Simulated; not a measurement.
TiH2 (I4/mmm, No. 139, 3 atoms in the cell; start mp-24726; the tetragonally distorted fluorite structure that TiH2 takes at low temperature; the form at higher temperature is cubic) was calculated with LDA (PAW).

Run with plane-wave cutoff 520 eV, 24×24×24 k mesh, Fermi–Dirac smearing 0.05 eV, no spin polarisation, scalar-relativistic PAW data made under PBE.

Cell (relaxed at this level):

```cif
data_H2Ti
_chemical_formula_sum 'Ti1 H2'
_space_group_name_H-M_alt 'P 1'
_space_group_IT_number 1
_cell_length_a 3.03087
_cell_length_b 3.03087
_cell_length_c 3.03087
_cell_angle_alpha 117.389
_cell_angle_beta 117.389
_cell_angle_gamma 94.585
loop_
_space_group_symop_operation_xyz
  'x, y, z'
loop_
_atom_site_label
_atom_site_type_symbol
_atom_site_fract_x
_atom_site_fract_y
_atom_site_fract_z
_atom_site_occupancy
Ti1 Ti 0.00000 0.00000 0.00000 1
H1 H 0.25000 0.75000 0.50000 1
H2 H 0.75000 0.25000 0.50000 1
```

### Question
Predict the bulk modulus.

### Answer

bulk modulus: 157 GPa

The run finds no gap.

Note: the bulk modulus is −V dP/dV from two relaxed cells at ±2 % in volume; the relaxation could not lower the start's symmetry, so the cell can be a saddle point above a distorted one.

The computed numbers hold no vibrational or temperature effects.

A start named mp-… is a Materials Project structure, which need not be a measured phase.
